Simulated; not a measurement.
Worked example: self-consistent single point of CrPbO3 (Pm-3m, 5 atoms in the cell) in the unnamed code.

Computed with LDA (PW92), PAW files made with PBE (plane waves; the unnamed code).

The change in words: lattice scaled by 0.98. Reference geometry:
```
CELL_PARAMETERS angstrom
      3.96171     0.00000     0.00000
      0.00000     3.96171     0.00000
      0.00000     0.00000     3.96171
ATOMIC_POSITIONS crystal
  Cr 0.00000 0.00000 0.00000
  Pb 0.50000 0.50000 0.50000
  O  0.00000 0.00000 0.50000
  O  0.50000 0.00000 0.00000
  O  0.00000 0.50000 0.00000
```
Moments meant for the start (each program seeds them in its own way; μB, in the order of the atoms Cr Pb O O O): 3.0 0.0 0.0 0.0 0.0.

Reference input (self-consistent single point, DFT, LDA (PW92), plane waves, PAW files made with PBE): kpoints.mp_grid.grid = 8 8 8; hamiltonian.xc = lda; hamiltonian.pseudopotentials = {kind: paw} (the program's default PAW files); magnetization.spin_polarized = true; scf.occupations.method = gaussian; scf.occupations.width = 0.0037 Ry. This run's input differs from it in these lines:

```diff
@@ -3,5 +3,5 @@
   lattice:
-    - [3.961714, 0.000000, 0.000000]
-    - [0.000000, 3.961714, 0.000000]
-    - [0.000000, 0.000000, 3.961714]
+    - [3.882480, 0.000000, 0.000000]
+    - [0.000000, 3.882480, 0.000000]
+    - [0.000000, 0.000000, 3.882480]
   atoms:
```

Output (repeated stretches shortened):

```
SCF iter   1: F=—  HF=-16593.559603 eV  |F-HF|=—  |Δ(HF+E_count)|=         —  Δρ=4.43e-2 (↑4.43e-2 ↓2.85e-2)  dr2=1.15e0  dr2_m=4.51e-1  M=1.908 μB ∫|m|=2.012 μB  β_m=0.30  ethr=2.52e-3  ⟨swp⟩=1.0  Hψ=10882  notcnv=0
Mixer restart at iter 1: flushing history
all-band conjugate gradients solve this SCF's bands
preconditioner: auto → Kerker (q_TF=auto, 2.621 Å⁻¹)
spin=Collinear: Kerker preconditioning applied to the charge; magnetization (m = ρ↑ − ρ↓) channel mixes plain (no charge-response kernel on spin).
   [... lines left out ...]
SCF iter  10: F=—  HF=-16593.099299 eV  |F-HF|=—  |Δ(HF+E_count)|=   6.92e-8  Δρ=8.97e-6 (↑8.97e-6 ↓3.75e-6)  dr2=9.08e-8  dr2_m=4.21e-9  M=2.000 μB ∫|m|=2.129 μB  β_m=0.99  ethr=4.99e-10  ⟨swp⟩=2.1  Hψ=2995  notcnv=0  defer=136
SCF iter  11: F=-16593.099299 eV  HF=-16593.099299 eV  |F-HF|=1.68e-9  |Δ(HF+E_count)|=   6.94e-9  Δρ=9.64e-7 (↑9.64e-7 ↓9.48e-7)  dr2=2.10e-9  dr2_m=3.33e-12  M=2.000 μB ∫|m|=2.129 μB  ethr=1.97e-10  ⟨swp⟩=6.9  Hψ=8140  notcnv=0
SCF 1 converged in 11 iterations: F = -16593.099299 eV  dr2 = 2.10e-9
Magnetization: 1.9999 μB (24.0000 up, 22.0000 down)
Absolute magnetization: 2.1346 μB (∫|ρ↑−ρ↓|, with the PAW one-centre terms)
Spin contamination: 0.0536 ħ² per cell (⟨S²⟩ above its minimum at these occupations)
Per-site moments (μB) at R_I (Å): [(1.644837584973696, 0.8007615), (-0.00456893456288566, 1.1324477735262233), (-0.001200804569510302, 0.8007615), (-0.001200804569510336, 0.8007615), (-0.0012008045695101088, 0.8007615)]
Free energy (F): -16593.099299 eV
Internal energy: -16593.094266 eV  (E = F + TS)
E sigma→0 (E₀):  -16593.096783 eV
Entropy (-TS):   -0.005034 eV (-1.007 meV/atom)
Fermi energy:    11.781907 eV
--- Forces (eV/Å), atoms counted from 1 ---
  atom   1  Cr    -0.00000000    -0.00000000    -0.00000000
   [... zero for the other atoms too ...]
--- Stress (GPa, compression-positive) ---
      -13.497045       0.000000       0.000000
        0.000000     -13.497045       0.000000
        0.000000       0.000000     -13.497045
  P = ⅓ Tr σ = -13.4970 GPa (-134.970 kbar)
  The stress holds the Pulay correction. Without it, at fixed plane waves, as pw.x and ABINIT print it: P = -14.0639 GPa
```

The run converged in 11 iterations. Against the reference run the free energy goes down by 80.9 meV/atom, the pressure goes from -21.42 to -13.50 GPa and the size of the net moment stays at 0.40 μB/atom.

The starting cell comes from a database of computed structures (which also holds hypothetical and non-ambient phases and stackings), without a prior relaxation at this level. Its lattice was rescaled by a random factor within 2.5 % of one. For this run, on top of that: lattice scaled by 0.98. With one magnetic atom in the cell only a parallel order is possible. With a pressure of about -13 GPa the cell is away from its equilibrium volume at this level. The unnamed code's pressure includes its estimate of the finite-basis (Pulay) stress. Without the estimate this run gives -14.06 GPa.

Keys are those of the unnamed code.
